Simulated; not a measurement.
Base system: TaN in the rock salt structure (space group Fm-3m, No. 225; a = 4.4170 Å).

The other end (x = 1) is VN in the rock salt structure (space group Fm-3m, No. 225): 8.72 Å³/atom, gap zero.

Level of theory: PBE, PAW, cutoff 420 eV, without spin-orbit coupling.

Before the change:

The magnetic state comes out as not spin-polarised and the largest site moment is 0.00 μB.

It is then changed as follows: V replaces 33.3 % of the Ta, ordered in a cell of 6 atoms (starting symmetry I4/mmm) and fully relaxed.

Starting cell:

```
CELL_PARAMETERS angstrom
      0.00000    -2.16078    -2.16078
      0.00000    -2.16078     2.16078
     -6.48234     2.16078     0.00000
ATOMIC_POSITIONS crystal
  N  0.00000 0.00000 0.00000
  N  0.33333 0.33333 0.66667
  N  0.66667 0.66667 0.33333
  Ta 0.83333 0.83333 0.66667
  V  0.16667 0.16667 0.33333
  Ta 0.50000 0.50000 0.00000
```

**Question.** What does the calculation give for the magnetic state, mean first-shell distances, mixing energy and largest site moment after the change?

**Answer.** The magnetic state becomes ferromagnetic (base: not spin-polarised); the mean first-shell distances is Ta–N 2.177 Å (end compound 2.209 Å), V–N 2.177 Å (end compound 2.058 Å); the mixing energy is -0.03 eV/atom (to 0.01 eV only: unlike meshes or grids); the largest site moment goes from zero to 0.73 μB.

The magnetic state is the one reached from the starting moments; the real material's order can differ, and small cells can't hold many antiferromagnetic ones. Each cell is one ordered arrangement of few atoms, which overstates ordering effects compared with a random alloy. No phonon test of stability was made. Starting moments died away, wholly or in part, for Ta → V; another magnetic solution may exist. Spin-polarised in the final run: Ta2VN3; the other runs are not. This is not the structure that TaN has at room temperature and ambient pressure.
